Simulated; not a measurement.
**Response to strain in CoPdO2**

Base system: CoPdO₂ (space group R-3m, No. 166; a = 2.862 Å, c = 17.853 Å (hexagonal axes); not spin-polarised; relaxed with 0.1 eV smearing). Axes: x lies along a and z along c of the hexagonal cell.

Strains are applied to the cell and any free atomic positions relax; under biaxial strain the out-of-plane vector relaxes too.

The values are results of PBE/PAW, no spin-orbit coupling, not measurements.

Notes on the quantities. pressure: mean of the normal stresses, compression positive; energy relative to the base: free energy F.

```csv
change,pressure,energy relative to the base,space group,volume per atom
base,0.0 GPa,0 meV/atom,R-3m (No. 166),10.56 Å³
"biaxial strain +1.00 %, plane normal [001], relaxed out of plane",-2.2 GPa,(withheld),R-3m (No. 166),10.71 Å³
isotropic strain −3.53 %,29.0 GPa,+88 meV/atom,R-3m (No. 166),9.48 Å³
isotropic strain −3.19 %,25.4 GPa,+71 meV/atom,R-3m (No. 166),9.58 Å³
isotropic strain −1.51 %,10.5 GPa,(withheld),R-3m (No. 166),10.09 Å³
isotropic strain +1.13 %,-6.3 GPa,+7.4 meV/atom,R-3m (No. 166),10.92 Å³
uniaxial strain ε_xx = −4.94 %,10.5 GPa,+27 meV/atom,C2/m (No. 12),10.03 Å³
uniaxial strain ε_yy = −0.31 %,0.6 GPa,+0.1 meV/atom,C2/m (No. 12),10.52 Å³
uniaxial strain ε_yy = +0.36 %,-0.6 GPa,+0.1 meV/atom,C2/m (No. 12),10.59 Å³
uniaxial strain ε_zz = +4.15 %,-8.5 GPa,+25 meV/atom,R-3m (No. 166),10.99 Å³
```

Question: Fill in the withheld entries from the trend.

Answer: 
- biaxial strain +1.00 %, plane normal [001], relaxed out of plane, energy relative to the base: +2.2 meV/atom
- isotropic strain −1.51 %, energy relative to the base: +15 meV/atom

No phonon test of stability was made. Seeded moments were not kept for the base. No Hubbard U is applied and the magnetic state is the run's own (CoPdO2 not spin-polarised; CoPdO2 non-magnetic); small cells can't hold the antiferromagnetic order that many such compounds have, so gaps and moments can be off. All final runs are without spin polarisation. An odd electron count without spin: CoPdO2.
